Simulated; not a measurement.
A periodic model of liquid or glassy (it is in mid-quench) germanium telluride (Ge30Te30): The frame is taken from the quench, at a set temperature of 517 K (mean kinetic temperature of the ramp that ends there 522 K), run with the CHGNet potential and a short-range wall. The volume is set by the preparation, not predicted. It is a model cell: composition and starting density were chosen by hand, and all elements were melted together. Levels lie close to the Fermi energy in this frame, and no moments were tried. The stretch lasted under a few ps.

```yaml
crystal:
  lattice:
    - [12.05059, 0.00000, 0.00000]
    - [0.00000, 12.05059, 0.00000]
    - [0.00000, 0.00000, 12.05059]
  atoms:
    - { symbol: Ge, position: [0.07469, 0.53581, 0.91177] }
    - { symbol: Ge, position: [0.47477, 0.94248, 0.04870] }
    - { symbol: Ge, position: [0.21976, 0.69931, 0.17138] }
    - { symbol: Ge, position: [0.76679, 0.38558, 0.56761] }
    - { symbol: Ge, position: [0.77438, 0.95968, 0.90008] }
    - { symbol: Ge, position: [0.24409, 0.07047, 0.49704] }
    - { symbol: Ge, position: [0.60090, 0.14972, 0.29053] }
    - { symbol: Ge, position: [0.82287, 0.12747, 0.60621] }
    - { symbol: Ge, position: [0.00697, 0.20977, 0.37768] }
    - { symbol: Ge, position: [0.33201, 0.90301, 0.66695] }
    - { symbol: Ge, position: [0.63171, 0.69150, 0.98406] }
    - { symbol: Ge, position: [0.91278, 0.75625, 0.34598] }
    - { symbol: Ge, position: [0.69842, 0.73265, 0.57076] }
    - { symbol: Ge, position: [0.86542, 0.16053, 0.10627] }
    - { symbol: Ge, position: [0.86828, 0.50870, 0.83619] }
    - { symbol: Ge, position: [0.94155, 0.00120, 0.35302] }
    - { symbol: Ge, position: [0.34074, 0.34638, 0.14032] }
    - { symbol: Ge, position: [0.15035, 0.62101, 0.53813] }
    - { symbol: Ge, position: [0.49972, 0.34304, 0.69689] }
    - { symbol: Ge, position: [0.19462, 0.10435, 0.81337] }
    - { symbol: Ge, position: [0.30887, 0.75929, 0.50114] }
    - { symbol: Ge, position: [0.05740, 0.49159, 0.20178] }
    - { symbol: Ge, position: [0.25278, 0.83927, 0.87342] }
    - { symbol: Ge, position: [0.68218, 0.31429, 0.23880] }
    - { symbol: Ge, position: [0.97723, 0.97598, 0.06287] }
    - { symbol: Ge, position: [0.47380, 0.77692, 0.38421] }
    - { symbol: Ge, position: [0.59673, 0.35742, 0.03651] }
    - { symbol: Ge, position: [0.35726, 0.57999, 0.71166] }
    - { symbol: Ge, position: [0.74818, 0.02264, 0.40697] }
    - { symbol: Ge, position: [0.97693, 0.31262, 0.87076] }
    - { symbol: Te, position: [0.24083, 0.52110, 0.34087] }
    - { symbol: Te, position: [0.61740, 0.22053, 0.50305] }
    - { symbol: Te, position: [0.67932, 0.98208, 0.13498] }
    - { symbol: Te, position: [0.69056, 0.71208, 0.30030] }
    - { symbol: Te, position: [0.20640, 0.85963, 0.33935] }
    - { symbol: Te, position: [0.46002, 0.72135, 0.12842] }
    - { symbol: Te, position: [0.22024, 0.34172, 0.83798] }
    - { symbol: Te, position: [0.98015, 0.28836, 0.65019] }
    - { symbol: Te, position: [0.55438, 0.50303, 0.86329] }
    - { symbol: Te, position: [0.54273, 0.59868, 0.54295] }
    - { symbol: Te, position: [0.01291, 0.99061, 0.55193] }
    - { symbol: Te, position: [0.31141, 0.41161, 0.57696] }
    - { symbol: Te, position: [0.25489, 0.21488, 0.32986] }
    - { symbol: Te, position: [0.42098, 0.99349, 0.34554] }
    - { symbol: Te, position: [0.10014, 0.69307, 0.76489] }
    - { symbol: Te, position: [0.82553, 0.48700, 0.05354] }
    - { symbol: Te, position: [0.89660, 0.41302, 0.35229] }
    - { symbol: Te, position: [0.46350, 0.82646, 0.83631] }
    - { symbol: Te, position: [0.00533, 0.98762, 0.83269] }
    - { symbol: Te, position: [0.75491, 0.18910, 0.85623] }
    - { symbol: Te, position: [0.28504, 0.53634, 0.99797] }
    - { symbol: Te, position: [0.19902, 0.95484, 0.07122] }
    - { symbol: Te, position: [0.45504, 0.18646, 0.01278] }
    - { symbol: Te, position: [0.61251, 0.93455, 0.57905] }
    - { symbol: Te, position: [0.51616, 0.45913, 0.24526] }
    - { symbol: Te, position: [0.91959, 0.61723, 0.55253] }
    - { symbol: Te, position: [0.05736, 0.27142, 0.08787] }
    - { symbol: Te, position: [0.97018, 0.74838, 0.12721] }
    - { symbol: Te, position: [0.78763, 0.76010, 0.83641] }
    - { symbol: Te, position: [0.40886, 0.13584, 0.72883] }
```

These are PBE-D3(BJ), scalar-relativistic without spin-orbit coupling, PAW (unnamed code default set, large-core Te) (plane waves to 420 eV) values and carry that method's errors. Sampling: one k-point at (1/4, 1/4, 1/4); Fermi-Dirac width 0.05 eV; no spin polarisation. One k-point is coarse where levels lie close to the Fermi energy, as here: forces can move by some tenths of an eV/Å on a denser mesh.

Task: What static pressure (without the ions' kinetic part) does the frame have on this sampling and cutoff?

Result: 0.24 GPa

Task: Predict the force on each atom.

Result: 
```
atom     Fx     Fy     Fz
----  -----  -----  -----
Ge1    0.03  -0.45   0.30
Ge2   -0.30   0.03   0.50
Ge3    0.19  -0.11  -0.02
Ge4    0.27   0.52   0.09
Ge5    0.14   1.22   0.54
Ge6    0.20  -0.37   0.46
Ge7   -1.04  -2.83   0.18
Ge8    0.27  -0.35   0.83
Ge9    0.57   0.48   0.06
Ge10  -0.16   0.60  -0.30
Ge11   0.72  -0.67  -0.09
Ge12  -0.36   0.48   0.16
Ge13   1.37   0.49  -0.13
Ge14  -0.58   0.28  -0.04
Ge15  -0.45  -0.09   0.13
Ge16   0.34  -0.54  -1.14
Ge17   0.02  -0.27   0.04
Ge18   0.09  -0.49   0.01
Ge19   0.35  -0.27  -0.41
Ge20   0.66   0.39   0.46
Ge21  -0.42  -0.49   1.08
Ge22  -0.18  -0.29  -0.19
Ge23  -1.15   0.16  -0.04
Ge24   1.61   1.54  -0.68
Ge25   0.19  -0.37  -0.05
Ge26   1.18  -0.17  -0.83
Ge27   0.39  -0.11  -0.19
Ge28   0.43   0.84   0.16
Ge29  -1.47   0.01  -0.10
Ge30  -0.31  -0.23   0.29
Te31  -0.08   0.60  -0.41
Te32  -0.03   0.76   0.70
Te33   0.17  -0.29  -0.11
Te34   0.50   0.27   0.60
Te35  -0.82   0.58  -0.09
Te36  -1.14   0.20   1.14
Te37  -0.40  -0.15  -0.09
Te38   0.10   0.19  -1.52
Te39  -0.04   0.05   0.00
Te40  -1.00  -1.37   0.45
Te41   0.72  -0.41   0.82
Te42  -0.38  -0.26   0.06
Te43  -0.96   0.04   0.05
Te44   0.54   0.73  -0.66
Te45   0.19   0.36  -0.16
Te46  -0.56   0.43  -0.05
Te47  -0.66  -0.07   0.17
Te48   1.23  -0.55  -0.02
Te49  -0.96  -0.40   0.13
Te50  -0.11   0.42   0.30
Te51   0.12   0.50  -0.21
Te52   0.78   0.31  -0.19
Te53  -0.44   0.60   0.00
Te54   0.15   0.21  -0.26
Te55  -0.14  -0.05  -0.11
Te56   0.19   0.13   0.06
Te57   0.51   0.14   0.35
Te58  -0.21  -0.27  -0.59
Te59   0.20  -1.12  -1.15
Te60  -0.06  -0.52  -0.32
```
(forces in eV/Å)
